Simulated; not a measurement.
A periodic model of amorphous Hf12Si12O48 on rock-salt TiN (001): Atoms 1 to 72 are the crystal's; the lateral cell is the crystal's, and c was relaxed. No test for moments was run.

```
HfTi3N3O4Si
1.0
    9.00904     0.00000     0.00000
    0.00000     9.00904     0.00000
    0.00000     0.00000    20.54670
N Ti Hf Si O
36 36 12 12 48
Direct
  0.16928   0.16622   0.01926
  0.16967   0.50007   0.01877
  0.16802   0.83699   0.01921
  0.50048   0.16515   0.01799
  0.49894   0.50127   0.00868
  0.50251   0.83690   0.02047
  0.83839   0.16316   0.02182
  0.84167   0.48981   0.00804
  0.83559   0.83794   0.02040
  0.99969   0.00193   0.12346
  0.00064   0.33518   0.12252
  0.99891   0.66768   0.12013
  0.33331   0.00237   0.12351
  0.33353   0.33544   0.12150
  0.33339   0.66944   0.12169
  0.66704   0.00143   0.12342
  0.66733   0.33547   0.11953
  0.66762   0.66833   0.11951
  0.16407   0.17132   0.22795
  0.16530   0.50460   0.22537
  0.16353   0.83669   0.22779
  0.49694   0.16872   0.22749
  0.49819   0.50426   0.22428
  0.49624   0.83786   0.22761
  0.83109   0.16988   0.22933
  0.83102   0.50278   0.22401
  0.83005   0.83728   0.22767
  0.99321   0.00500   0.33132
  0.99651   0.34381   0.33799
  0.99295   0.66791   0.32831
  0.32107   0.00638   0.33346
  0.33623   0.34197   0.32984
  0.33182   0.67449   0.33630
  0.65989   0.00665   0.33462
  0.66080   0.33549   0.32610
  0.66040   0.66877   0.32232
  0.00023   0.99977   0.02685
  0.01076   0.32729   0.02606
  0.00775   0.67323   0.02043
  0.33727   0.00227   0.02631
  0.32863   0.32703   0.02524
  0.32616   0.67941   0.02384
  0.66765   0.99969   0.02716
  0.67233   0.31161   0.02125
  0.67177   0.68608   0.02325
  0.16697   0.16915   0.12634
  0.16675   0.50412   0.12384
  0.16541   0.83350   0.12524
  0.50161   0.17082   0.12454
  0.50100   0.50243   0.12250
  0.49993   0.83419   0.12561
  0.83311   0.17015   0.12683
  0.83333   0.50008   0.12342
  0.83359   0.83289   0.12449
  0.99778   0.00333   0.22628
  0.99985   0.33711   0.22715
  0.99699   0.67133   0.22430
  0.32681   0.00436   0.22838
  0.33286   0.33650   0.22425
  0.33101   0.67227   0.22339
  0.66320   0.00284   0.22705
  0.66315   0.33513   0.22257
  0.66455   0.67042   0.22103
  0.15957   0.18128   0.32690
  0.16680   0.50824   0.32306
  0.14609   0.83652   0.32665
  0.49992   0.17362   0.32658
  0.50525   0.50557   0.32282
  0.49992   0.83815   0.32588
  0.82790   0.16760   0.32722
  0.82440   0.50429   0.32457
  0.82654   0.83379   0.33010
  0.27117   0.01077   0.44147
  0.41128   0.56864   0.59182
  0.04126   0.29609   0.79987
  0.70553   0.98408   0.79652
  0.37667   0.35028   0.45072
  0.64285   0.98593   0.46536
  0.97855   0.61059   0.69983
  0.74608   0.64188   0.48324
  0.85484   0.18034   0.67837
  0.70946   0.79942   0.62887
  0.09515   0.80254   0.54670
  0.00953   0.41915   0.44917
  0.59868   0.31153   0.85156
  0.42438   0.97760   0.59398
  0.42620   0.77101   0.83729
  0.33188   0.67976   0.43154
  0.19379   0.02272   0.68326
  0.50778   0.53348   0.92653
  0.92933   0.12848   0.52052
  0.64335   0.45974   0.71418
  0.83468   0.49504   0.92123
  0.95746   0.77936   0.85903
  0.21003   0.98793   0.83427
  0.30449   0.54297   0.73515
  0.96283   0.70745   0.78553
  0.28863   0.67414   0.52433
  0.20769   0.58847   0.66917
  0.47581   0.81040   0.62301
  0.73879   0.96638   0.69669
  0.73855   0.84311   0.53494
  0.20907   0.95496   0.75648
  0.04134   0.99288   0.49752
  0.94935   0.65428   0.91712
  0.32604   0.68201   0.78362
  0.29650   0.95972   0.53767
  0.80653   0.13752   0.46042
  0.99596   0.29599   0.52810
  0.82704   0.90197   0.86666
  0.56195   0.05105   0.55601
  0.46401   0.50337   0.69550
  0.18129   0.80234   0.42968
  0.64996   0.42275   0.79184
  0.92542   0.71878   0.61744
  0.21070   0.51701   0.42818
  0.48404   0.55259   0.43376
  0.71152   0.33123   0.91522
  0.58424   0.79570   0.80340
  0.35854   0.07302   0.65546
  0.40188   0.67411   0.90602
  0.44939   0.39291   0.88207
  0.22450   0.41150   0.77275
  0.86658   0.14904   0.77889
  0.73191   0.61487   0.69624
  0.37292   0.93675   0.86050
  0.80059   0.47185   0.42459
  0.67687   0.60309   0.91173
  0.95238   0.40480   0.87279
  0.77052   0.81460   0.42221
  0.47441   0.14693   0.43511
  0.13357   0.89089   0.63613
  0.08336   0.16426   0.69021
  0.18504   0.22346   0.43373
  0.62327   0.59073   0.56674
  0.57434   0.14419   0.82874
  0.10904   0.86835   0.87361
  0.45695   0.83802   0.43441
  0.94078   0.39986   0.71505
  0.37784   0.38184   0.54487
  0.16377   0.15475   0.85099
  0.67873   0.31699   0.66979
  0.96908   0.61888   0.50141
  0.86604   0.08337   0.59121
```

These are PBE, scalar-relativistic without spin-orbit coupling (plane waves to 420 eV, PAW) values and carry that method's errors.

The film was packed at random, melted and quenched on the CHGNet potential while the crystal's atoms were held, annealed with the faces free, and all was then relaxed with DFT. O and N atoms were pushed apart under 1.9 Å during the dynamics, to hinder bonds among them. The hot cell started wider than the set density and was brought back towards it in steps. It is the lowest in DFT energy of 8 quenches. It is a model cell: composition and starting density were chosen by hand. No dispersion term was used.

Cut-offs for bonds: N-N 1.70 Å, N-Ti 2.52 Å, N-Hf 2.71 Å, N-Si 2.18 Å, N-O 1.64 Å, Ti-Ti 3.12 Å, Ti-Hf 3.23 Å, Ti-Si 2.78 Å, Ti-O 2.49 Å, Hf-Hf 3.34 Å, Hf-Si 2.89 Å, Hf-O 2.80 Å, Si-Si 2.60 Å, Si-O 2.10 Å, O-O 1.58 Å. Two cations that share two anions don't count as bonded, nor two that share one unless they lie closer than Ti-Ti 3.04 Å, Ti-Hf 3.15 Å, Ti-Si 2.71 Å, Hf-Hf 3.25 Å, Hf-Si 2.81 Å, Si-Si 2.38 Å.

Which bonds join crystal and film, and how many per nm² of interface (two interfaces a cell)?

Ti-O: 11 (6.8 per nm²), N-Hf: 4 (2.5 per nm²), N-Si: 3 (1.8 per nm²).

Give the coordination and bond lengths of the film's atoms.


```json
{
 "Mean coordination of Hf by anions": "6.08 (2 with 5, 7 with 6, 3 with 7)",
 "Mean coordination of Si by anions": "4.25 (10 with 4, 1 with 5, 1 with 6)",
 "Mean coordination of O": "2.67 (22 with 2, 20 with 3, 6 with 4)",
 "Mean Hf-O bond": "2.130 Å (spread 0.155 Å, 69 counted)",
 "Mean Si-O bond": "1.667 Å (spread 0.073 Å, 48 counted)",
 "Bond angle at Hf": "mean 102.7°, spread 28.9°",
 "Bond angle at Si": "mean 108.8°, spread 17.8°",
 "Bond angle at O": "mean 117.3°, spread 20.0°"
}
```

How many Si atoms have 0, 1, 2, 3 and 4 or more oxygen neighbours?

3: 1, 4: 10, 5: 1.
